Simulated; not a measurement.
This input is the reference run, BeO in the wurtzite structure (space group P6_3mc, No. 186), computed with plane-wave PAW DFT at the PBE level (420 eV), no SOC:

Input:
```yaml
crystal:
  lattice:
    - [2.7118136689, 0, 0]
    - [-1.3559068345, 2.3484995276, 0]
    - [0, 0, 4.4045570912]
  atoms:
    - { symbol: Be, position: [0.6666666667, 0.3333333333, 0.0014902466] }
    - { symbol: Be, position: [0.3333333333, 0.6666666667, 0.5014902466] }
    - { symbol: O, position: [0.6666666667, 0.3333333333, 0.6237097534] }
    - { symbol: O, position: [0.3333333333, 0.6666666667, 0.1237097534] }
basis: { ecutwfc: 420, ecutrho_ratio: 4, xc_grid: 2, fft_grid_basis: typed }
kpoints: { mp_grid: { grid: [14, 14, 8] } }
hamiltonian:
  xc: pbe
  dispersion: none
  pseudopotentials: { kind: paw }
scf: { occupations: { method: fermi_dirac, width: 0.05 }, convergence: { dr2_threshold: 0.0000000004 } }
output: { forces: true, stress: true }
checkpoint: { write: state.ck, write_every: 1000 }
```

Question: Write the input for this change: strain tensor (xx, yy, zz, yz, xz, xy) = (+0.55, −1.83, +1.37, −0.29, +0.07, +1.62) %; the atoms relax in the strained cell.

Answer: 
Input:
```yaml
crystal:
  lattice:
    - [2.7267286441, 0.0437957908, 0.0018982696]
    - [-1.3254360547, 2.2836240909, -0.0077597834]
    - [0.00308319, -0.0127732156, 4.4648995233]
  atoms:
    - { symbol: Be, position: [0.6666666667, 0.3333333333, 0.0014902466] }
    - { symbol: Be, position: [0.3333333333, 0.6666666667, 0.5014902466] }
    - { symbol: O, position: [0.6666666667, 0.3333333333, 0.6237097534] }
    - { symbol: O, position: [0.3333333333, 0.6666666667, 0.1237097534] }
basis: { ecutwfc: 420, ecutrho_ratio: 4, xc_grid: 2, fft_grid_basis: typed }
kpoints: { mp_grid: { grid: [14, 14, 8] } }
hamiltonian:
  xc: pbe
  dispersion: none
  pseudopotentials: { kind: paw }
scf: { occupations: { method: fermi_dirac, width: 0.05 }, convergence: { dr2_threshold: 0.0000000004 } }
relax: { f_tol: 0.005, max_steps: 50 }
output: { forces: true, stress: true }
checkpoint: { write: state.ck, write_every: 1000 }
```
This is the input that was run.

Whether these cells are dynamically stable was not tested.
